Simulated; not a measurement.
## A computed series for CaHBr: response to strain

The parent structure is CaHBr (space group P4/nmm, No. 129; a = 3.833 Å, c = 8.240 Å; layered, stacked along the Cartesian z axis). Axes: x, y, z lie along a, b, c of the conventional cell.

Strains are applied to the cell and any free atomic positions relax; under biaxial strain the out-of-plane vector relaxes too; under stress the whole cell relaxes.

Method: r2SCAN/PAW, no spin-orbit coupling, earlier PAW set.

Notes on the quantities. pressure: mean of the normal stresses, compression positive.

| case | width of the top valence band | pressure | band gap | volume per atom | space group |
|---|---|---|---|---|---|
| base | 1.01 eV | 0.00 GPa | 4.63 eV | 20.18 Å³ | P4/nmm (No. 129) |
| biaxial strain −1.67 %, plane normal [001], relaxed out of plane | 1.07 eV | 0.94 GPa | 4.57 eV | 20.00 Å³ | P4/nmm (No. 129) |
| biaxial strain −1.36 %, plane normal [001], relaxed out of plane | 1.05 eV | 0.75 GPa | 4.59 eV | 20.04 Å³ | P4/nmm (No. 129) |
| biaxial strain −1.17 %, plane normal [001], relaxed out of plane | 1.04 eV | 0.64 GPa | 4.60 eV | 20.06 Å³ | P4/nmm (No. 129) |
| isotropic strain −4.47 % | 1.11 eV | 5.86 GPa | 4.45 eV | 17.59 Å³ | P4/nmm (No. 129) |
| isotropic strain −1.55 % | 1.04 eV | 1.56 GPa | 4.58 eV | 19.25 Å³ | P4/nmm (No. 129) |
| isotropic strain +0.45 % | 1.01 eV | -0.38 GPa | 4.63 eV | 20.45 Å³ | P4/nmm (No. 129) |
| uniaxial strain ε_yy = +0.98 % | – | -0.35 GPa | 4.61 eV | 20.38 Å³ | Pmmn (No. 59) |
| uniaxial stress, 1 GPa tension along x | – | – | 4.57 eV | 20.21 Å³ | Pmmn (No. 59) |

Beyond what the load breaks, stability against distortions was not tested. No dispersion term is included, though the crystal is made of layers, chains or molecules, so its spacings can come out too wide.
